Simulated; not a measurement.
Start from OsSb₂ (space group Pnnm, No. 58; a = 5.9546 Å, b = 6.6881 Å, c = 3.2045 Å). Axes: x, y, z lie along a, b, c of the conventional cell.

Modification: the cell is stretched by 2.34 % along z with no lateral relaxation; the atoms relax in the strained cell.

Levels (PAW): PBEsol (420 eV, no spin-orbit coupling); r2SCAN (500 eV, no spin-orbit coupling).

The geometry is relaxed with PBEsol.

| Quantity | Value |
|---|---|
| PBEsol lowest conduction level above the VBM at special points | T 0.87 eV; R 0.89 eV; Z 0.91 eV; U 1.10 eV |
| PBEsol smallest direct gap | 0.73 eV |
| PBEsol pressure | -2.55 GPa |

**Question.** Predict the lowest conduction level above the VBM at special points, smallest direct gap and pressure from r2SCAN.

**Answer.** The lowest conduction level above the VBM at special points goes from T 0.87 eV; R 0.89 eV; Z 0.91 eV; U 1.10 eV to T 1.15 eV; R 1.18 eV; Z 1.17 eV; U 1.40 eV; the smallest direct gap grows by 0.21 eV to 0.94 eV; the pressure goes up by 2.42 GPa (-2.55 GPa → -0.13 GPa).

Single points use the geometry relaxed with PBEsol. Their cutoffs differ, which shifts pressures a little. Spin-orbit coupling, missing from the scalar runs, can matter with Os and Sb. Stability against distortions was not tested. The zero or small gap of OsSb2 under uniaxial strain ε_zz = +2.34 % can change with the level of theory.
